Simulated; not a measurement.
Consider the following.

```xyz
4
Lattice="3.6985 0.0000 0.0000 -1.8493 3.2030 0.0000 0.0000 0.0000 8.3967" Properties=species:S:1:pos:R:3 pbc="T T T"
Se     1.8493     1.0677     1.8076
Ga     0.0000     2.1354     2.9917
Ga     0.0000     2.1354     5.4050
Se     1.8493     1.0677     6.5892
```

No spin polarisation.

The values are results of PBEsol-D3(BJ), spin-orbit coupling left out, not measurements. Γ-centred 10×10×4 mesh, Fermi–Dirac width 0.05 eV.

Task: Predict the gap character and band gap.

Result: The gap character (in this cell's own zone, which can be folded) comes out as indirect, H–A (87 % along) → A and the band gap is 1.35 eV.

Relaxations keep the symmetry of their start, so a distortion to a lower symmetry or another phase is not found.
